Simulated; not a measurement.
# Ta vacancy + N vacancy in metastable rock-salt TaN

All values below come from PBE, PAW (plane waves to 420 eV). Cell and caveats: 64-site cell; 4×4×4 shifted k-points; start: the Ta site; N 2.21 Å away; no spin–orbit coupling; energies good to tenths of an eV; the relaxation kept the symmetry of the starting site; relaxed from one start, so a lower configuration may exist.

Neighbours after relaxation, in Å: of the emptied site: N 2.18, N 2.18, N 2.18, N 2.18, N 2.37; of the emptied site: Ta 1.94, Ta 2.16, Ta 2.16, Ta 2.16, Ta 2.16.

```csv
charge,moment (μB),point group,largest move off a lattice site (Å)
0,not spin-polarised,C4v,0.27
```

Point groups are those of the whole cell at tolerances of 0.03 and 0.1 Å ("near" where only the looser one holds); none is given for unsettled states.

All states together cost about 60 core-minutes (a rough figure).
